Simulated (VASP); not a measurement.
LaB6: stress against strain

LaB6 (cab6, Pm-3m, 10.250 Å³/atom and stress up to 0.18 GPa in the relaxed cell, cube axes along x, y and z) under an equal strain ε along x and y, with z held. PBE in VASP (plane waves, PAW), 600 eV, 12×12×12 Γ-centred mesh, Methfessel-Paxton smearing 0.10 eV; ions are relaxed within the symmetry of each strained cell; in the unstrained cell forces of 0.025 eV/Å remain. Stress is positive for a compressed cell.

Here s stands for strain and y for stress xx.

| strain (%) | stress xx (GPa) |
|---|---|
| -3.00 | ? |
| -1.50 | 7.82 |
| -1.00 | 5.03 |
| 0.00 | -0.18 |
| 0.50 | -2.59 |
| 1.50 | -7.10 |

Task: Using a straight line, estimate the missing y at s = -3.00 from the other rows, showing the fit.

Result: Means: s -0.10000, y 0.596. About the means, the sum of products is -28.407 and the sum of squares of s is 5.7000; the slope is their ratio. Least squares gives y = 0.098 - 4.9837·s. Residuals (row less fit): 0.246, -0.052, -0.278, -0.196, 0.278; standard error 0.292 (degrees of freedom: 3). The slope gives the elastic constants C11 + C12 = about 500 GPa. At the withheld row, y = 0.098 - 4.9837 × (-3.0) = 15.049 GPa. The calculation gives 16.98 GPa, 1.931 GPa above the prediction (8.0 % of the range of y in the table). The row lies outside the fitted rows, so this is an extrapolation. From the scatter of the fitted rows alone, a prediction at this place has a standard error of 0.478 GPa, so the miss is 4.0 times that.

A polynomial of degree 2 through the 10 other runs of the series gives 16.88 there, so most of the miss is curvature that the fit leaves out. In a metal these values are sensitive to mesh and smearing; energies are taken to zero smearing, stresses follow the free energy. For LaB6: the electron count is odd and the run is not spin-polarised, which forces a metal. Rows are the converged runs of the series near zero and its far end, less any strained ones whose ions stayed unrelaxed beside relaxed ones; series whose fitted rows scatter by over a few per cent of the range, as at a crossing or softening among them, aren't shown in this form. Most that stay on the fit to the last digits aren't either.
